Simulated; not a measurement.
Band offsets of CdTe less MgTe at a (110) junction, both in the zinc blende type (MgTe held in this type, which need not be the stable form) on the lattice of CdTe, plain interfaces, from a 7/7 superlattice relaxed at PBE. Every level ran on that geometry; hybrids on coarser meshes.

Values marked by level come from PBE (plane waves to 420 eV, PAW); PBE with spin-orbit coupling (plane waves to 420 eV, PAW); HSE06 (plane waves to 420 eV, PAW); HSE06 with spin-orbit coupling (plane waves to 420 eV, PAW). Geometries and values that name no level are of the first. Values not marked SOC have no spin–orbit coupling. Its k-point mesh 5×4×1, Fermi–Dirac width 0.01 eV. HSE06 ran on meshes of its own (4×3×5, 4×3×4, 4×3×1); its edges and gaps are taken over the mesh and over extra points off it, mostly where PBE has its edges.

```csv
level,valence offset (eV),conduction offset (eV),alignment
PBE,+0.48,-1.07,type I
PBE+SOC,+0.54,-1.06,type I
"HSE06 edges, PBE line-up",___,___,___
HSE06,___,___,–
"HSE06+SOC edges, PBE+SOC line-up",___,___,___
```

Problem. Some entries are withheld; supply them.

Solution. 
- HSE06 edges, PBE line-up, valence offset (eV): +0.53
- HSE06 edges, PBE line-up, conduction offset (eV): -1.01
- HSE06 edges, PBE line-up, alignment: type I
- HSE06, valence offset (eV): +0.52
- HSE06, conduction offset (eV): -1.02
- HSE06+SOC edges, PBE+SOC line-up, valence offset (eV): +0.60
- HSE06+SOC edges, PBE+SOC line-up, conduction offset (eV): -1.00
- HSE06+SOC edges, PBE+SOC line-up, alignment: type I

Against the last row, PBE's valence offset differs by -0.12 eV and its conduction offset by -0.07 eV (PBE less that row).
